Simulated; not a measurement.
Results of dielectric-dependent PBEsol hybrid (plane waves, PAW) for HgTe (P3₂21, No. 154, 6 atoms in the cell; start mp-1071269; a measured phase of this formula has another space group).

Settings: plane-wave cutoff 460 eV, 6×6×2 k mesh (along the axes of the cell as run), Fermi–Dirac smearing 0.01 eV, exact-exchange fraction 0.050 as found, scalar-relativistic PAW data made under PBE.

Cell (relaxed with PBEsol):

```cif
data_Hg3Te3
_chemical_formula_sum 'Hg3 Te3'
_space_group_name_H-M_alt 'P 1'
_space_group_IT_number 1
_cell_length_a 4.51281
_cell_length_b 4.51281
_cell_length_c 10.15607
_cell_angle_alpha 90.000
_cell_angle_beta 90.000
_cell_angle_gamma 120.000
loop_
_space_group_symop_operation_xyz
  'x, y, z'
loop_
_atom_site_label
_atom_site_type_symbol
_atom_site_fract_x
_atom_site_fract_y
_atom_site_fract_z
_atom_site_occupancy
Hg1 Hg 0.64378 0.64378 0.00000 1
Hg2 Hg 0.35622 0.00000 0.66667 1
Hg3 Hg 0.00000 0.35622 0.33333 1
Te1 Te 0.54119 0.54119 0.50000 1
Te2 Te 0.45881 0.00000 0.16667 1
Te3 Te 0.00000 0.45881 0.83333 1
```

Task: Give the computed band gap and smallest direct gap on the k points sampled.

Result: 
band gap: 0.51 eV (on the SCF k mesh)
smallest direct gap on the k points sampled: 0.73 eV

Note: cell and atoms aren't relaxed at this level (largest force component 0.05 eV/Å).

Spin–orbit coupling is not included; with these elements it can move the gap by several tenths of an eV or more.

Computing time: very roughly 12 core-minutes.

A start named mp-… is a Materials Project structure, which need not be a measured phase.
